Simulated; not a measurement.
The (110) surface of rutile RuO2 in its 1x1 cell (cut with top plane O, bottom plane O), outermost plane spacing 1.24 Å in the ideal cut

Method: r2SCAN, at the PBE geometry (plane waves to 500 eV, PAW).

Set-up: 24 atoms, O16Ru8, 12.1 Å thick at the start; mesh 12x6x1; 0.1 eV smearing; dipole correction on; single point; on the structure that PBE left under its start's symmetry; no spin, no spin-orbit, no U.

The surface energy (mean of both faces) comes out as 86 meV/Å². The work function of the top face is 5.65 eV and the cost is roughly 4 core-minutes.
